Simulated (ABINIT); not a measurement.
Troubleshooting ABINIT: a failed run on ZnTe (F-43m, 2 atoms in the cell). The aim is a self-consistent single point with DFT, PBE, plane waves, PAW (JTH v2.0 PBE PAW).

Cell that was meant: a = 4.2297 Å, b = 4.2297 Å, c = 4.2297 Å, α = 60.00°, β = 60.00°, γ = 60.00°.

Part of the input:

```
kptopt 1
ngkpt 7 7 7
nshiftk 1
shiftk 0.5 0.5 0.5
nstep 80
tolvrs 1.0e-10
diemac 12
```

Log, with long lists cut:

```
 inpspheads: deduce mpsang = 3, n1xccc = 1.

=======================================================
 invars1m : enter jdtset= 0
  xred   is defined in input file
 ingeo: takes atomic coordinates from input array xred

--- !COMMENT
src_file: m_symfind.F90
src_line: 823
message: |
    The tolerance on symmetries =   1.000E-05 is bigger than 1.0e-8.
   [... lines left out ...]
    symmetrized before storing them in the dataset internal variable.
    So, do not be surprised by the fact that your input variables (xcart, xred, ...)
    do not correspond exactly to the ones echoed by ABINIT, the latter being used to do the calculations.
    This is not a problem per se.
    Still, in order to avoid this symmetrization (e.g. for specific debugging/development), decrease tolsym to 1.0e-8 or lower,
    or (much preferred) use input primitive vectors that are accurate to better than 1.0e-8.
    This message will only be printed once, even if there are other datasets where tolsym is bigger than 1.0e-8.
...

 symlatt: the Bravais lattice is cF (face-centered cubic)
 symspgr: spgroup= 216  F-4 3 m   (=Td^2)
 symspgr: optical characteristics = isotropic

--- !ERROR
src_file: m_symkpt.F90
src_line: 258
mpi_rank: 0
message: |
    Chksymbreak = 1. It has been observed that the k point grid is not symmetric:
    for the symmetry number: 2
    with symrec= 0 0 1 -1 -1 -1 1 0 0
    the symmetric of the k point number: 343 with components:    -7.142857E-02   -7.142857E-02   -7.142857E-02
    does not belong to the k point grid.
    Read the description of the input variable chksymbreak,
    You might switch it to zero, or change your k point grid to one that is symmetric.
...

 abinit_abort: decision taken to exit. Check above messages for more info
Abort(13) on node 0 (rank 0 in comm 0): application called MPI_Abort(MPI_COMM_WORLD, 13) - process 0

--- !ERROR
src_file: m_symkpt.F90
src_line: 258
mpi_rank: 0
message: |
    Chksymbreak = 1. It has been observed that the k point grid is not symmetric:
    for the symmetry number: 2
    with symrec= 0 0 1 -1 -1 -1 1 0 0
    the symmetric of the k point number: 343 with components:    -7.142857E-02   -7.142857E-02   -7.142857E-02
    does not belong to the k point grid.
    Read the description of the input variable chksymbreak,
    You might switch it to zero, or change your k point grid to one that is symmetric.
...
```

Read the log: what does the program object to, and what is the fix?

The fault is the k-point shift: with shiftk 0.5 0.5 0.5 on the primitive face-centred cubic cell, the grid lacks the symmetry of the crystal, and the program stops on it instead of giving results. To fix it, use a grid that keeps the symmetry, such as the unshifted one centred on Γ. The program stopped before any SCF iteration.

The sound input it was made from differs as follows (other fixes are possible):
```diff
-shiftk 0.5 0.5 0.5
+shiftk 0 0 0
```

With that input, the run converged in 19 iterations: free energy E − TS -1977.28 eV; top of the valence band (on the code's own zero) -2.34 eV; gap on the k-point mesh 1.57 eV; pressure 5.45 GPa (DFT, PBE, plane waves, PAW (JTH v2.0 PBE PAW)).

On the sound input: the starting cell comes from a database of computed structures (which also holds hypothetical and non-ambient phases and stackings), without a prior relaxation at this level. Its lattice was rescaled by a random factor within 2.5 % of one. Spin-orbit coupling is off. With a pressure of about 5 GPa the cell is away from its equilibrium volume at this level.
